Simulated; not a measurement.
A set of related cells and their band gap.

Cell A: TaNO (P2₁/c), 12 atoms in the cell, k-point mesh 8×8×8 on the run's own vectors.
```
TaNO
1.0
    5.00317     0.00000    -0.00698
    0.00000     5.06089     0.00000
   -0.87404     0.00000     5.14659
Ta N O
4 4 4
Direct
  0.29355   0.45418   0.71606
  0.70645   0.54582   0.28394
  0.70645   0.95418   0.78394
  0.29355   0.04582   0.21606
  0.44376   0.74404   0.97898
  0.55624   0.25596   0.02102
  0.55624   0.24404   0.52102
  0.44376   0.75596   0.47898
  0.06212   0.32506   0.34756
  0.93788   0.67494   0.65244
  0.93788   0.82506   0.15244
  0.06212   0.17494   0.84756
```

Cell B: TaNO (Pca2₁), 12 atoms in the cell; this is a structure built by hand that this text hasn't matched to a measured one, k-point mesh 8×8×8 on the run's own vectors.
```
CELL_PARAMETERS angstrom
      0.00000     4.79307     0.00000
      0.00000     0.00000     5.10387
      5.81051     0.00000     0.00000
ATOMIC_POSITIONS crystal
  Ta 0.23035 0.21183 0.06946
  Ta 0.76965 0.71183 0.93054
  Ta 0.23035 0.71183 0.43054
  Ta 0.76965 0.21183 0.56946
  N  0.03054 0.37112 0.36094
  N  0.96946 0.87112 0.63906
  N  0.03054 0.87112 0.13906
  N  0.96946 0.37112 0.86094
  O  0.51551 0.53005 0.62344
  O  0.48449 0.03005 0.37656
  O  0.51551 0.03005 0.87656
  O  0.48449 0.53005 0.12344
```

Cell C: TaNO (P2₁), 12 atoms in the cell; this is a structure built by hand that this text hasn't matched to a measured one, k-point mesh 8×8×8 on the run's own vectors.
```yaml
crystal:
  lattice:
    - [4.91254, 0.00000, 0.04447]
    - [0.00000, 5.00579, 0.00000]
    - [0.04637, 0.00000, 5.17834]
  atoms:
    - { symbol: Ta, position: [0.27834, 0.25444, 0.04866] }
    - { symbol: Ta, position: [0.72166, 0.75444, 0.95134] }
    - { symbol: Ta, position: [0.26027, 0.74526, 0.46977] }
    - { symbol: Ta, position: [0.73973, 0.24526, 0.53023] }
    - { symbol: N, position: [0.07389, 0.37889, 0.36574] }
    - { symbol: N, position: [0.92611, 0.87889, 0.63426] }
    - { symbol: O, position: [0.07065, 0.86299, 0.12589] }
    - { symbol: O, position: [0.92935, 0.36299, 0.87411] }
    - { symbol: N, position: [0.46132, 0.49286, 0.73681] }
    - { symbol: N, position: [0.53868, 0.99286, 0.26319] }
    - { symbol: O, position: [0.44345, 0.99156, 0.77009] }
    - { symbol: O, position: [0.55655, 0.49156, 0.22991] }
```

Cell D: TaNO (Pca2₁), 12 atoms in the cell; this is a structure built by hand that this text hasn't matched to a measured one, k-point mesh 8×8×8 on the run's own vectors.
```
CELL_PARAMETERS angstrom
      0.00000     4.90191     0.00000
      0.00000     0.00000     5.02997
      5.15465     0.00000     0.00000
ATOMIC_POSITIONS crystal
  Ta 0.28436 0.25023 0.02841
  Ta 0.71564 0.75023 0.97159
  Ta 0.28436 0.75023 0.47159
  Ta 0.71564 0.25023 0.52841
  O  0.06569 0.36729 0.37148
  O  0.93431 0.86729 0.62852
  O  0.06569 0.86729 0.12852
  O  0.93431 0.36729 0.87148
  N  0.45980 0.49547 0.73269
  N  0.54020 0.99547 0.26731
  N  0.45980 0.99547 0.76731
  N  0.54020 0.49547 0.23269
```

Plane-wave PAW calculations with the program, its PAW set soft_1, cutoff 500 eV. The structures are at rest with PBE; other levels are single points on them. Neutral cells; Fermi-Dirac smearing of at most 0.05 eV in the solids, energies taken to zero width. The lattices are those relaxed with PBE, so at other levels the solids can be strained. The structures are the rest points that the relaxations reached, not proven lowest. Spin-orbit coupling is left out. A dispersion term ran beside these levels; it doesn't touch the electrons. Gaps are highest filled to lowest empty Kohn-Sham level on the run's k-point mesh, states of defects and surfaces included; edges off the mesh make the true gap smaller, and under 0.08 eV counts as none; a gap is called direct where the least direct separation is within 0.02 eV of it.

Problem. Predict the band gap (eV) of each cell with r2SCAN.

Solution. 
```json
[
 {"system": "A", "r2SCAN": "2.32 (indirect)"},
 {"system": "B", "r2SCAN": "2.46 (indirect)"},
 {"system": "C", "r2SCAN": "2.05 (indirect)"},
 {"system": "D", "r2SCAN": "2.18 (direct)"}
]
```

With r2SCAN the value is lowest for C and highest for B.
